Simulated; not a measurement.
Functionals compared on Br on the 1x1 (0001) surface of hexagonal WC (cut with top plane W), one in a 2x2 cell, started at the site 'over C at depth 1.4 Å', in the program (plane waves, PAW). The structure was relaxed with PBE; the other rows are single points on it, each with its references at the same level. Cutoff 420 eV (500 eV for r2SCAN).

Model: 29-atom slab, 8.4 Å thick at the start under the adsorbate (thin: gaps and levels are the slab's own), 6x6x1 mesh, Fermi-Dirac 0.1 eV, dipole correction, 12 atoms held, the rest relaxed; held to the start's symmetry, so lower structures may exist; no spin, no spin-orbit, no U, no dispersion correction. At the end it is bonded to 3 W. In PBE it is, or lies within 0.03 eV of, the lowest of the starts that converged. These notes are the PBE run's. Adsorption energies are against ½ Br2(g). A negative adsorption energy means that the adsorbate is more stable on the surface than in its reference.

```csv
functional,adsorption energy (eV),work function of the top face (eV),change of the work function (eV),rough cost of the single point
PBE,-2.57,3.76,-1.14,–
RPBE,-2.27,3.65,-1.12,very roughly 70 core-seconds
r2SCAN,(withheld),(withheld),(withheld),around 2.7 core-minutes (rough)
```

**Question.** What belongs in the gaps?

**Answer.** 
- r2SCAN, adsorption energy (eV): -2.90
- r2SCAN, work function of the top face (eV): 3.82
- r2SCAN, change of the work function (eV): -1.25

The program is a quantum-chemistry and plane-wave code.
